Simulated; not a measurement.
## O on the 1x1 (101) surface of tetragonal HfO2 (a metastable polymorph) (cut with top plane O), one in a 2x1 cell, started at the site 'over O at depth 1.5 Å'

Host crystal: tetragonal HfO2, with a band gap (PBE, scalar-relativistic without spin-orbit coupling).

These are PBE (plane waves to 420 eV, PAW) values and carry that method's errors.

Slab: 37 atoms, 7.6 Å thick at the start under the adsorbate (thin: gaps and levels are the slab's own); k 3x3x1, smearing 0.01 eV, dipole-corrected; 16 atoms held, the rest relaxed; held to the start's symmetry, so lower structures may exist; spin-polarised, ending with about 2.0 μB a cell; orders that need a larger cell were not tried, no spin-orbit, no U, no dispersion correction. At the end it is a weakly held triplet O atom, with two Hf at 2.45 Å and no O–O bond (nearest O at 2.03 Å). The spin-paired peroxide that extra O usually forms on such oxides was not reached here and is likely lower, so the adsorption energy is that of a metastable state. In PBE it is, or lies within 0.03 eV of, the lowest of the starts that converged.

```json
{
  "adsorption energy against ½ O2(g)": "204 kJ/mol",
  "change_of_the_step_from_the_bottom_to_the_top_vacuum_level_against_the_clean_slab": "0.11 eV",
  "energy_released_by_relaxation": "0.51 eV",
  "height of the binding atom over the mean of the top host atoms": "0.80 Å",
  "magnetic_moment_of_the_cell": "2.00 μB",
  "nearest_host_atoms_of_the_binding_atom": "O at 2.03 Å, O at 2.17 Å, Hf at 2.45 Å",
  "largest_move_of_a_host_atom": "0.25 Å",
  "caution": "the clean host was not checked against rearrangement in a larger or rattled cell"
}
```

A negative adsorption energy means that the adsorbate is more stable on the surface than in its reference.
